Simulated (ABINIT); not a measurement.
A self-consistent single point of AuCClO (Cmcm, 8 atoms in the cell) with ABINIT.

Computed with LDA (PW92), PAW (JTH v2.0 LDA PAW) (plane waves; ABINIT 10.0.3).

```
CELL_PARAMETERS angstrom
      2.23647    -8.34670     0.00000
      2.23647     8.34670     0.00000
      0.00000     0.00000     5.58090
ATOMIC_POSITIONS crystal
  C  0.87862 0.12138 0.25000
  C  0.12138 0.87862 0.75000
  Au 0.76401 0.23599 0.25000
  Au 0.23599 0.76401 0.75000
  Cl 0.37192 0.62808 0.75000
  Cl 0.62808 0.37192 0.25000
  O  0.94722 0.05278 0.25000
  O  0.05278 0.94722 0.75000
```

Reference input (self-consistent single point, DFT, LDA (PW92), plane waves, PAW (JTH v2.0 LDA PAW)): pseudos = [C.LDA_PW-JTH.xml, Au.LDA_PW-JTH.xml, Cl.LDA_PW-JTH.xml, O.LDA_PW-JTH.xml]; ecut = 26 Ha; pawecutdg = 52 Ha; pawxcdev = 0; ixc = 7; occopt = 1; ngkpt = 3 3 3; nshiftk = 1; shiftk = 0 0 0; potentials = JTH v2.0 LDA PAW; nband = 32; kptopt = 1. This run's input differs from it in these lines:

```diff
@@ -34,2 +34,3 @@
 toldfe 1.0e-09
+ecutsm 1
 prtwf 0
```

Log, with long lists cut:

```
--- !BeginCycle
solver: {iscf: 17, nstep: 60, nline: 4, wfoptalg: 10, }
tolerances: {toldfe: 1.00E-09, }
...

     iter   Etot(hartree)      deltaE(h)  residm     nres2
 ETOT  1  -142.57734015198    -1.426E+02 5.912E-02 1.431E+02
 ETOT  2  -142.92214276821    -3.448E-01 1.142E-02 1.099E+02
 ETOT  3  -142.69612377350     2.260E-01 6.919E-03 2.406E+01
 ETOT  4  -142.69733569704    -1.212E-03 6.896E-03 5.521E+00
 ETOT  5  -142.72091420490    -2.358E-02 3.938E-03 9.641E+00
   [... 23 lines left out ...]
 ETOT 29  -142.71430010615    -2.161E-09 9.997E-09 1.801E-06
 ETOT 30  -142.71430010432     1.829E-09 6.784E-09 2.058E-07
 ETOT 31  -142.71430010429     2.797E-11 3.118E-09 4.748E-08
 ETOT 32  -142.71430010446    -1.675E-10 2.103E-09 8.671E-08
 At SCF step   32, etot is converged :
  for the second time, diff in etot=  1.675E-10 < toldfe=  1.000E-09

 Cartesian components of stress tensor (hartree/bohr^3)
  sigma(1 1)=  5.31371725E-05  sigma(3 2)=  0.00000000E+00
  sigma(2 2)=  2.60915951E-04  sigma(3 1)=  0.00000000E+00
  sigma(3 3)=  7.33410721E-05  sigma(2 1)=  0.00000000E+00

 ----iterations are completed or convergence reached----

 reduced coordinates (array xred) for    8 atoms
       0.878620000000      0.121380000000      0.250000000000
       0.121380000000      0.878620000000      0.750000000000
       0.764010000001      0.235989999999      0.250000000000
       0.235989999999      0.764010000001      0.750000000000
       0.371920000000      0.628080000000      0.750000000000
       0.628080000000      0.371920000000      0.250000000000
   [... lines left out ...]
 Fermi (or HOMO) energy (eV) =  -1.37637   Average Vxc (eV)=  -7.89017
   [... lines left out ...]
local_psp           : -1.50140292761786E+02
total_energy        : -1.42714014120131E+02
total_energy_eV     : -3.88344582042435E+03
...

-Cartesian components of stress tensor (GPa)         [Pressure= -3.7992E+00 GPa]
- sigma(1 1)=  1.56334933E+00  sigma(3 2)=  0.00000000E+00
- sigma(2 2)=  7.67641101E+00  sigma(3 1)=  0.00000000E+00
- sigma(3 3)=  2.15776847E+00  sigma(2 1)=  0.00000000E+00

 Calculation completed.
```

The run converged in 32 iterations. Against the reference run the free energy stays essentially unchanged (within 1 meV/atom), the pressure goes from -3.92 to -3.80 GPa, the largest force stays at 1.379 eV/Å and the gap on the mesh stays at 3.157 eV.

The starting cell comes from a database of computed structures (which also holds hypothetical and non-ambient phases and stackings), without a prior relaxation at this level. Spin-orbit coupling is off. Forces in this geometry exceed 1 eV/Å.

Cost on one core of a shared machine: roughly 6 min.
